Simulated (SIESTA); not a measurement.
Troubleshooting SIESTA: a failed run on La3Mg (P6_3/mmc, 8 atoms in the cell). The aim is a self-consistent single point with DFT, GGA PBEsol, numerical atomic orbitals DZP, PseudoDojo PBEsol standard norm-conserving potentials (rewritten from UPF to PSML).

The input file:

```
# files in the folder: La.psml Mg.psml (PseudoDojo PBEsol standard)
SystemName  La3Mg
SystemLabel siesta

NumberOfAtoms                8
NumberOfSpecies              2
%block ChemicalSpeciesLabel
  1 58 La
  2 12 Mg
%endblock ChemicalSpeciesLabel
LatticeConstant              7.355020 Ang
%block LatticeVectors
     1.000000000    0.000000000    0.000000000
    -0.500000000    0.866025381    0.000000000
     0.000000000    0.000000000    0.780129762
%endblock LatticeVectors
AtomicCoordinatesFormat      Bohr
%block AtomicCoordinatesAndAtomicSpecies
    -0.000000000    4.272364428    2.710750710  1
     6.949486721    7.764499346    8.132252129  1
    10.198997216    2.136182214    8.132252129  1
    -3.249510496    9.900681560    2.710750710  1
     3.249510496    9.900681560    2.710750710  1
     3.699976225    2.136182214    8.132252129  1
     6.949493670    4.012283912    2.710750710  2
    -0.000006949    8.024579862    8.132252129  2
%endblock AtomicCoordinatesAndAtomicSpecies

XC.functional                GGA
XC.authors                   PBEsol
PAO.BasisSize                DZP
PAO.EnergyShift              0.005 Ry
MeshCutoff                   300 Ry
%block kgrid.MonkhorstPack
    5   0   0  0.0
    0   5   0  0.0
    0   0   5  0.0
%endblock kgrid.MonkhorstPack
OccupationFunction           FD
ElectronicTemperature        580.23 K

MaxSCFIterations             150
SCF.Mixer.Method             Broyden
SCF.Mixer.Weight             0.2
SCF.Mixer.History            6
SCF.DM.Tolerance             1.0E-04
Diag.ParallelOverK           true
WriteForces                  true
```

Log, with long lists cut:

```
reinit: Reading from file input.fdf

reinit: System Name: La3Mg
reinit: System Label: siesta

Species number:   1 Atomic number:   58 Label: La
Species number:   2 Atomic number:   12 Label: Mg

Vna: chval, zval:   12.00000  11.00000
You might have an extra low-lying basis orbital
Total charge in occupied basis states different from valence charge

Stopping Program from Node:    0
Stopping Program from Node:    0
```

Task: Read the log: what does the program object to, and what is the fix?

Result: The fault is an atomic number that does not match the species' potential; here the program stops on it instead of giving results. To fix it, correct the number. The program stopped before any SCF iteration.

An input that runs soundly differs in these lines (not the only fix; some lines may just follow from the change or write a value another way):
```diff
-  1 58 La
+  1 57 La
```

With that input, the run converged in 8 iterations: free energy E − TS -8955.9548 eV; Fermi level (on the code's own zero) -5.34 eV; pressure 0.06 GPa; largest force (vector length) 0.385 eV/Å (DFT, GGA PBEsol, numerical atomic orbitals DZP, PseudoDojo PBEsol standard norm-conserving potentials (rewritten from UPF to PSML)).

On the sound input: the starting cell comes from a database of computed structures (which also holds hypothetical and non-ambient phases and stackings), without a prior relaxation at this level. Values carry the incompleteness of an atom-centred basis.
